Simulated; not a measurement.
Starting structure for Si on the 1x1 (111) surface of fcc Ni, ferromagnetic, one in a 1x1 cell, started at the site 'bridge Ni-Ni (span 2.5 Å)'.

```yaml
crystal:
  lattice:
    - [2.48857, 0.00000, 0.00000]
    - [-1.24429, 2.15517, 0.00000]
    - [0.00000, 0.00000, 25.50000]
  atoms:
    - { symbol: Ni, position: [0.33333, 0.66667, 0.38155] }
    - { symbol: Ni, position: [0.66667, 0.33333, 0.46024] }
    - { symbol: Ni, position: [0.00000, 0.00000, 0.53976] }
    - { symbol: Ni, position: [0.33333, 0.66667, 0.61845] }
    - { symbol: Si, position: [0.33333, 0.16667, 0.69924] }
```

All values below come from PBE (plane waves to 420 eV, PAW).

Model: 5-atom slab, 6.0 Å thick at the start under the adsorbate (thin: gaps and levels are the slab's own), 14x14x1 mesh, Fermi-Dirac 0.1 eV, dipole correction, 2 atoms held, the rest relaxed; symmetry of the start imposed; spin-polarised, no spin-orbit, no U, no dispersion correction. Held atoms (counted from 1): 1, 2.

**Question.** Which atoms move most when this structure relaxes, how far, and what energy is gained?

**Answer.** the energy falls by 0.10 eV. The run ends with a moment of 2.0 μB a cell. At the end it is bonded to 3 Ni. In PBE it is, or lies within 0.03 eV of, the lowest of the starts that converged. Moves over a fifth of the largest (Å, atoms counted from 1):

| atom | Δx | Δy | Δz |
|---|---|---|---|
| Si5 | 0.60 | 0.34 | -0.06 |

Path of the relaxation:

```csv
step,E − E_final (eV),largest force component (eV/Å)
1,0.102,0.652
3,0.079,0.034
4,0.079,0.007
6,0.079,0.014
7,0.078,0.032
9,0.019,0.156
10,0.007,0.118
12,0.000,0.008
```
